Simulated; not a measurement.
## Worked sum: energy of one form of CaCl over another

We look at the energy of one form of CaCl over another. The value is E(A) − E(B), in meV per atom.

A: CaCl (CsCl type, Pm-3m), 2 atoms in the cell; this is a structure built by hand that this text hasn't matched to a measured one; metallic (partly filled levels) with PBE.
```
CELL_PARAMETERS angstrom
      3.62002     0.00000     0.00000
      0.00000     3.62002     0.00000
      0.00000     0.00000     3.62002
ATOMIC_POSITIONS crystal
  Ca 0.00000 0.00000 0.00000
  Cl 0.50000 0.50000 0.50000
```

B: CaCl (rock salt, Fm-3m), 2 atoms in the cell; this is a structure built by hand that this text hasn't matched to a measured one; metallic (partly filled levels) with PBE.
```
CaCl
1.0
    0.00000     2.90752     2.90752
    2.90752     0.00000     2.90752
    2.90752     2.90752     0.00000
Ca Cl
1 1
Direct
  0.00000   0.00000   0.00000
  0.50000   0.50000   0.50000
```

Method: PAW, neutral cells at 0 K with nuclei at rest, on structures from PBE. The program runs with its default PAW set. Other levels take these structures. The lattices are those relaxed with PBE, so at other levels the solids can be strained, which adds to the spread. A dispersion term (D3(BJ), or D4 for r2SCAN) was computed beside these levels and is taken off wherever the name lacks it. No phonons were computed, so the higher form may be unstable once its symmetry is let go.

Total energies of the cells in eV, at zero smearing width. They compare only within one column; the weights balance every element.

```json
[
 {"cell": "A: CaCl (CsCl type)", "atoms": "2", "weight": "+1", "PBE": "-2898.71370", "LDA": "-2819.31850"},
 {"cell": "B: CaCl (rock salt)", "atoms": "2", "weight": "−1", "PBE": "-2899.18774", "LDA": "-2819.80895"}
]
```

PBE: (-2898.71370) − (-2899.18774) = 0.474 eV; dividing by 2 atoms gives 237 meV/atom.

LDA: (-2819.31850) − (-2819.80895) = 0.490 eV; dividing by 2 atoms gives 245 meV/atom.

What follows from the PBE value: Against the thermal energy at 300 K, k_BT = 25.9 meV, the difference of 237.0 meV per atom is 9.2 k_BT. To turn the order at 1000 K, where k_BT = 86.2 meV, the higher one would need 2.7 k_B per atom more entropy.
